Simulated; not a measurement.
A bare Ni wire along [110], 7 atoms a period, stretched and compressed along its axis from its relaxed period of 2.392 Å, atoms relaxed at each length.

The numbers are results of PBE (plane waves to 420 eV, PAW), not measurements. Mesh 1×1×26. Collinear spin, started with parallel moments, and moments remain. Periodic along z alone, with about 11 Å of vacuum beside it. An idealised model, cut from the bulk lattice. It keeps the symmetry and period of its start, so it need not be a minimum against all distortions. No Hubbard term is applied. Fermi–Dirac width 0.05 eV. Buckling under compression is shut out by symmetry and the short period. Energies are free energies at a Fermi–Dirac width of 0.05 eV, from the unstrained cell.

| strain (%) | energy (meV a period) | axial force (nN) |
|---|---|---|
| -3.0 | +78 | -3.68 |
| -1.5 | +18 | -1.71 |
| 0.0 | 0 | 0.00 |
| +1.5 | +17 | +1.44 |
| +3.0 | +62 | +2.57 |
| +6.0 | +218 | +4.28 |

The slope of the force at zero strain is 100 nN.
